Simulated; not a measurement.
The parent structure is SiC in the wurtzite structure (space group P6_3mc, No. 186; a = 3.076 Å, c = 5.048 Å). Axes: x lies along a and z along c of the hexagonal cell.

It is then changed as follows: the cell is compressed by 1.68 % along y with no lateral relaxation, atoms relaxed at fixed cell.

Levels (PAW): PBEsol (420 eV, no spin-orbit coupling); PBEsol+SOC (420 eV, with spin-orbit coupling).

The geometry is relaxed with PBEsol.

| Item | Value |
|---|---|
| PBEsol lowest conduction level above the VBM at special points | Σ₀ 1.95 eV; C₀ 1.95 eV; Y 2.44 eV; S 2.76 eV |
| PBEsol gap character | indirect, Γ → Σ₀ |
| PBEsol width of the top valence band | 4.06 eV |
| PBEsol electron mass | 0.26, 0.42, 0.43 mₑ |

With PBEsol+SOC at the same geometry, the lowest conduction level above the VBM at special points is still Σ₀ 1.95 eV; C₀ 1.95 eV; Y 2.44 eV; S 2.76 eV; the gap stays indirect, from Γ to the same conduction minimum (Σ₀ and C₀ are equivalent k-points, so either label names it); the width of the top valence band stays 4.06 eV; the electron mass (principal values) remains 0.26, 0.42, 0.43 mₑ.

The other levels were not relaxed again; they use the same geometry. The spin-orbit shifts are approximate. Masses are band curvatures over ±0.01 Å⁻¹ around the edge. No symmetry-breaking start was tried, so stability is untested. k-point labels follow each cell's own Brillouin zone.
